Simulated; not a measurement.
Start from BeSe in the zinc blende structure (space group F-43m, No. 216).

```yaml
crystal:
  lattice:
    - [0.00000, 2.58878, 2.58878]
    - [2.58878, 0.00000, 2.58878]
    - [2.58878, 2.58878, 0.00000]
  atoms:
    - { symbol: Be, position: [0.00000, 0.00000, 0.00000] }
    - { symbol: Se, position: [0.25000, 0.25000, 0.25000] }
```

Cartesian axes are those of the cell as printed.

Level of theory: plane-wave PAW DFT at the PBE level (unnamed code 420 eV), no spin-orbit coupling.

Strains are applied to the cell and any free atomic positions relax; under biaxial strain the out-of-plane vector relaxes too.

One change was made to it. Results:

The valence-band top at Γ (three highest levels, from the VBM) goes from 0.00, 0.00, 0.00 eV to 0.00, 0.00, -0.15 eV; the band gap shrinks by 0.15 eV (2.67 eV → 2.52 eV); the energy grows by 3.5 meV/atom; the volume per atom drops by 0.32 Å³ to 17.03 Å³; the pressure (mean of the normal stresses, compression positive) increases by 1.46 GPa, from 0.01 GPa to 1.47 GPa.

Which change produced these results?
A. biaxial strain −1.50 %, plane normal [001], relaxed out of plane
B. biaxial strain −2.00 %, plane normal [001], relaxed out of plane
C. biaxial strain +1.50 %, plane normal [001], relaxed out of plane
D. biaxial strain −2.50 %, plane normal [001], relaxed out of plane

A, biaxial strain −1.50 %, plane normal [001], relaxed out of plane. For comparison, the valence-band top at Γ in the other runs: biaxial strain −2.50 %, plane normal [001], relaxed out of plane gives 0.00, 0.00, -0.26 eV; biaxial strain +1.50 %, plane normal [001], relaxed out of plane gives 0.00, -0.13, -0.13 eV; biaxial strain −2.00 %, plane normal [001], relaxed out of plane gives 0.00, 0.00, -0.21 eV.

No phonon test of stability was made.
